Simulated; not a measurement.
Here is the system:

```xyz
8
Lattice="5.5269 0.0000 0.0000 0.0000 5.5269 0.0000 2.7634 -2.7634 5.0532" Properties=species:S:1:pos:R:3 pbc="T T T"
Zn     2.7634     0.0000     2.5266
Zn     0.0000     0.0000     0.0000
Si     5.5269     2.7634     2.5266
Si     2.7634     2.7634     0.0000
P      4.2401     1.3817     3.7899
P      6.8136    -1.3817     3.7899
P      1.3817     1.4767     1.2633
P      4.1451     4.0502     1.2633
```

A single point on ZnSiP2 with a change (biaxial strain +3.25 %, plane normal [001], relaxed out of plane), its geometry relaxed with PBEsol.

Method: PBEsol, spin-orbit coupling included, earlier PAW set. Γ-centred 9×9×9 mesh, Fermi–Dirac width 0.05 eV.

Q: Predict the width of the top valence band.

A: 1.37 eV.

Q: What is the computed pressure?

A: -2.72 GPa.

Q: What band gap does the calculation give?

A: 0.83 eV.

Single points use the geometry relaxed with PBEsol. No phonon test of stability was made. The cell was made from ZnSiP2 in the chalcopyrite structure (space group I-42d, No. 122) by this change: biaxial strain +3.25 %, plane normal [001], relaxed out of plane.
